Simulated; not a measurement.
Most stable of the computed structures of the (111)B surface of zinc-blende InP (P plane on top) against the chemical potentials. Δμ(H) counts from half an H2 molecule at 0 K; Δμ(In) runs from -0.49 eV (P-rich) to 0 (In-rich), a span set by the bulk's formation energy. Candidates: 2x2 P vacancy; 2x2 cell from a buckled start; H on every top atom; 2x2 P adatom at T4; 2x2 with 2 H on 4 top atoms; 2x2 In adatom at T4; 2x2 P adatom at T1; P trimer, 2x2; 2x2 In adatom at H3; ideal P-terminated 1x1; 2x2 with 1 H on 4 top atoms; 2x2 P adatom at H3; 2x2 In adatom at T1; In trimer, 2x2; 2x2 with 3 H on 4 top atoms. Reservoirs: In: tetragonal indium, P: black phosphorus. These are constructed structures in small cells; real faces may alloy, dewet or reconstruct in larger ones, and not all known structures of the face are among them. Slabs of about 14 Å, Fermi-Dirac smearing of 0.025 eV. Bottom of the slabs: H caps. Relaxed from the named starts with such symmetry as they have, on meshes of like density; energies extrapolated to zero smearing; spin only where a row says so; no spin-orbit coupling, no U. Brackets mark spin-polarised runs, whose order is one that fits the cell.

The numbers are results of PBE (plane waves to 420 eV, PAW), not measurements.

```json
[
 {"Δμ(H) (eV)": "-2.0", "Δμ(In) = -0.49 eV": "P trimer, 2x2", "Δμ(In) = -0.36 eV": "P trimer, 2x2", "Δμ(In) = -0.24 eV": "P trimer, 2x2", "Δμ(In) = -0.12 eV": "P trimer, 2x2", "Δμ(In) = 0.00 eV": "2x2 In adatom at H3"},
 {"Δμ(H) (eV)": "-1.5", "Δμ(In) = -0.49 eV": "P trimer, 2x2", "Δμ(In) = -0.36 eV": "P trimer, 2x2", "Δμ(In) = -0.24 eV": "P trimer, 2x2", "Δμ(In) = -0.12 eV": "P trimer, 2x2", "Δμ(In) = 0.00 eV": "___"},
 {"Δμ(H) (eV)": "-1.0", "Δμ(In) = -0.49 eV": "P trimer, 2x2", "Δμ(In) = -0.36 eV": "P trimer, 2x2", "Δμ(In) = -0.24 eV": "P trimer, 2x2", "Δμ(In) = -0.12 eV": "P trimer, 2x2", "Δμ(In) = 0.00 eV": "___"},
 {"Δμ(H) (eV)": "-0.5", "Δμ(In) = -0.49 eV": "P trimer, 2x2", "Δμ(In) = -0.36 eV": "___", "Δμ(In) = -0.24 eV": "2x2 with 3 H on 4 top atoms", "Δμ(In) = -0.12 eV": "2x2 with 3 H on 4 top atoms", "Δμ(In) = 0.00 eV": "2x2 with 3 H on 4 top atoms"},
 {"Δμ(H) (eV)": "0.0", "Δμ(In) = -0.49 eV": "2x2 with 3 H on 4 top atoms", "Δμ(In) = -0.36 eV": "2x2 with 3 H on 4 top atoms", "Δμ(In) = -0.24 eV": "2x2 with 3 H on 4 top atoms", "Δμ(In) = -0.12 eV": "2x2 with 3 H on 4 top atoms", "Δμ(In) = 0.00 eV": "2x2 with 3 H on 4 top atoms"}
]
```

Question: Some entries are withheld; supply them.

Answer: 
- -1.5, Δμ(In) = 0.00 eV: 2x2 In adatom at H3
- -1.0, Δμ(In) = 0.00 eV: 2x2 In adatom at H3
- -0.5, Δμ(In) = -0.36 eV: P trimer, 2x2
